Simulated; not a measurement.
A zone-centre phonon calculation of NaMgF3 (Pm-3m, 5 atoms in the cell) with the program.

Method: LDA (PW92), default PAW files made with PBE (plane waves).

```
NaMgF3
1.0
    3.96269     0.00000     0.00000
    0.00000     3.96269     0.00000
    0.00000     0.00000     3.96269
Na Mg F
1 1 3
Cartesian
  0.00000   0.00000   0.00000
  1.98135   1.98135   1.98135
  1.98135   1.98135   0.00000
  0.00000   1.98135   1.98135
  1.98135   0.00000   1.98135
```

Reference input (self-consistent single point, DFT, LDA (PW92), plane waves, default PAW files made with PBE): basis.ecutwfc = 420 eV; kpoints.mp_grid.grid = 6 6 6; hamiltonian.xc = lda; hamiltonian.pseudopotentials = {kind: paw} (the program's default PAW files); scf.occupations.method = fermi_dirac; scf.occupations.width = 0.01 eV. This run's input differs from it in these lines:

```diff
@@ -22,8 +22,8 @@
   occupations:
-    method: fermi_dirac
-    width: 0.01
-output:
-  forces: true
-  eigenvalues: true
-  stress: true
+    method: fixed
+phonons:
+  method: dfpt
+  qmesh: [1, 1, 1]
+  dielectric: true
+  rigid_motions: translations
```

Output (repeated stretches shortened):

```
SCF iter   1: F=—  HF=-5757.212586 eV  |F-HF|=—  |Δ(HF+E_count)|=         —  Δρ=1.97e-2  dr2=1.69e-1  ethr=1.77e-3  ⟨swp⟩=4.8  Hψ=7857  notcnv=0  defer=223
all-band conjugate gradients solve this SCF's bands
preconditioner: auto → Resta (q_TF=auto, 2.535 Å⁻¹)
SCF iter   2: F=—  HF=-5757.157661 eV  |F-HF|=—  |Δ(HF+E_count)|=   5.49e-2  Δρ=5.36e-3  dr2=4.88e-3  ethr=4.22e-4  ⟨swp⟩=2.0  Hψ=3603  notcnv=0  defer=218
   [... lines left out ...]
SCF iter   6: F=—  HF=-5757.155046 eV  |F-HF|=—  |Δ(HF+E_count)|=   3.35e-7  Δρ=1.93e-5  dr2=2.65e-7  ethr=1.52e-8  ⟨swp⟩=2.0  Hψ=3523  notcnv=0  defer=80
SCF iter   7: F=—  HF=-5757.155046 eV  |F-HF|=—  |Δ(HF+E_count)|=   4.74e-7  Δρ=3.46e-6  dr2=7.99e-9  ethr=6.62e-10  ⟨swp⟩=2.6  Hψ=2866  notcnv=0  defer=80
SCF iter   8: F=—  HF=-5757.155046 eV  |F-HF|=—  |Δ(HF+E_count)|=   1.93e-9  Δρ=7.97e-7  dr2=1.74e-10  ethr=2.00e-11  ⟨swp⟩=2.4  Hψ=3116  notcnv=0  defer=80
SCF iter   9: F=-5757.155046 eV  HF=-5757.155046 eV  |F-HF|=9.09e-13  |Δ(HF+E_count)|=  5.91e-11  Δρ=3.43e-8  dr2=4.72e-13  ethr=1.00e-12  ⟨swp⟩=10.9  Hψ=11307  notcnv=0
SCF 1 converged in 9 iterations: F = -5757.155046 eV  dr2 = 4.72e-13
DFPT response loops at Γ: preconditioner auto → none (the input reference at scf.mixing.eps_inf says where Resta's filter doesn't serve); β = 0.50 …
   [... lines left out ...]
WARN: on the 16×16×16 q-mesh 421 entries of the irreducible table, 2.556e0 modes per cell, the lowest at -109.78 cm⁻¹, stand at or below zero and are read as …
Free energy (F): -5757.155046 eV
Fermi energy:    1.037309 eV
  k-mesh period / interband length: 23.8 Å / 0.92 Å = 25.85 at k = (0.0000, 0.0000, 0.0000), direct gap 6.042 eV — 14 or more, which is no proof of convergence
   [... lines left out ...]
  largest difference from the sums on the solved wave vectors: F 4.65e-1 eV, S 7.63e-4 and C_V 2.95e-4 eV/K
  zero-point energy: 0.200334 eV/cell   skipped modes (ω ≤ 0): 424, of them read as no rigid motion or as one in doubt …
```

The run converged in 9 iterations. 

Summary of the result:
Free energy E − TS (on the zero of these files): -5757.1550 eV
Top of the valence band (on the code's own zero): 1.04 eV
Gap on the k-point mesh: 5.59 eV
Zone-centre frequencies (cm⁻¹; negative means imaginary): -96, -96, -96, 0, 0, 0, 125, 125, 125, 283, 283, 283, 468, 468, 468
ε∞ at this k-point mesh, which may be far from converged in small-gap cells (xx, yy, zz): 1.97, 1.97, 1.97
Born charges at this mesh (mean of the diagonal, e): Na 1.15, Mg 1.93, F -1.03, F -1.03, F -1.03

The starting cell comes from a database of computed structures (which also holds hypothetical and non-ambient phases and stackings), without a prior relaxation at this level. Its lattice was rescaled by up to half a per cent. In LDA this cell is stretched (the reference run gives a pressure of about -7 GPa), which softens polar modes, so the imaginary frequencies needn't persist at the LDA lattice constant. The cubic perovskite is the high-temperature phase of NaMgF3; at room temperature it is orthorhombic. The frequencies listed for the zone centre hold no LO-TO term.

Cost on one core of a shared machine: roughly 90 s.

Keys are those of the program.
